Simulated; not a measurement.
Starting structure for CH4 on the 1x1 (10-10) surface of wurtzite ZnO (cut with top plane O + Zn), one in a 2x1 cell, started at the site 'top O'.

Host crystal: wurtzite ZnO, with a band gap (PBE, scalar-relativistic without spin-orbit coupling).

```yaml
crystal:
  lattice:
    - [6.55898, 0.00000, 0.00000]
    - [0.00000, 5.29379, 0.00000]
    - [0.00000, 0.00000, 28.50000]
  atoms:
    - { symbol: O, position: [0.25000, 0.37743, 0.33452] }
    - { symbol: O, position: [0.75000, 0.37743, 0.33452] }
    - { symbol: Zn, position: [0.25000, 0.03125, 0.34633] }
    - { symbol: Zn, position: [0.75000, 0.03125, 0.34633] }
    - { symbol: O, position: [0.00000, 0.87215, 0.36753] }
    - { symbol: O, position: [0.50000, 0.87215, 0.36753] }
    - { symbol: Zn, position: [0.00000, 0.49479, 0.36289] }
    - { symbol: Zn, position: [0.50000, 0.49479, 0.36289] }
    - { symbol: O, position: [0.00000, 0.37176, 0.43285] }
    - { symbol: O, position: [0.50000, 0.37176, 0.43285] }
    - { symbol: Zn, position: [0.00000, 0.99599, 0.43628] }
    - { symbol: Zn, position: [0.50000, 0.99599, 0.43628] }
    - { symbol: O, position: [0.25000, 0.87015, 0.46746] }
    - { symbol: O, position: [0.75000, 0.87015, 0.46746] }
    - { symbol: Zn, position: [0.25000, 0.49048, 0.46515] }
    - { symbol: Zn, position: [0.75000, 0.49048, 0.46515] }
    - { symbol: O, position: [0.25000, 0.37015, 0.53254] }
    - { symbol: O, position: [0.75000, 0.37015, 0.53254] }
    - { symbol: Zn, position: [0.25000, 0.99048, 0.53485] }
    - { symbol: Zn, position: [0.75000, 0.99048, 0.53485] }
    - { symbol: O, position: [0.00000, 0.87176, 0.56715] }
    - { symbol: O, position: [0.50000, 0.87176, 0.56715] }
    - { symbol: Zn, position: [0.00000, 0.49599, 0.56372] }
    - { symbol: Zn, position: [0.50000, 0.49599, 0.56372] }
    - { symbol: O, position: [0.00000, 0.37215, 0.63247] }
    - { symbol: O, position: [0.50000, 0.37215, 0.63247] }
    - { symbol: Zn, position: [0.00000, 0.99479, 0.63711] }
    - { symbol: Zn, position: [0.50000, 0.99479, 0.63711] }
    - { symbol: O, position: [0.25000, 0.87743, 0.66548] }
    - { symbol: O, position: [0.75000, 0.87743, 0.66548] }
    - { symbol: Zn, position: [0.25000, 0.53125, 0.65367] }
    - { symbol: Zn, position: [0.75000, 0.53125, 0.65367] }
    - { symbol: C, position: [0.25000, 0.87743, 0.74268] }
    - { symbol: H, position: [0.40704, 0.87743, 0.73004] }
    - { symbol: H, position: [0.17148, 0.04593, 0.73004] }
    - { symbol: H, position: [0.17148, 0.70893, 0.73004] }
    - { symbol: H, position: [0.25000, 0.87743, 0.78092] }
```

Level of theory: PBE with D3(BJ) dispersion (plane waves to 420 eV, PAW).

Slab: 37 atoms, 9.4 Å thick at the start under the adsorbate (thin: gaps and levels are the slab's own); k 3x4x1, smearing 0.01 eV, dipole-corrected; 16 atoms held, the rest relaxed; no symmetry held; no spin, no spin-orbit, no U. Held atoms (counted from 1): 1, 2, 3, 4, 5, 6, 7, 8, 9, 10, 11, 12, 13, 14, 15, 16.

**Question.** Which atoms move most when this structure relaxes, how far, and what energy is gained?

**Answer.** the energy falls by 1.14 eV. At the end no host atom lies within bonding distance. In D3-corrected PBE it is, or lies within 0.03 eV of, the lowest of the starts that converged. Moves over a fifth of the largest (Å, atoms counted from 1):

```csv
atom,Δx,Δy,Δz
H34,1.09,-3.29,0.25
H35,1.58,-2.73,0.18
C33,1.12,-2.90,0.10
H37,0.90,-2.98,0.08
H36,0.91,-2.61,-0.10
```

Path of the relaxation:

```json
[
 {"step": "1", "E − E_final (eV)": "1.144"},
 {"step": "7", "E − E_final (eV)": "0.150"},
 {"step": "13", "E − E_final (eV)": "0.136"},
 {"step": "19", "E − E_final (eV)": "0.093"},
 {"step": "25", "E − E_final (eV)": "0.045"},
 {"step": "31", "E − E_final (eV)": "0.027"},
 {"step": "38", "E − E_final (eV)": "0.006"},
 {"step": "44", "E − E_final (eV)": "0.000"}
]
```
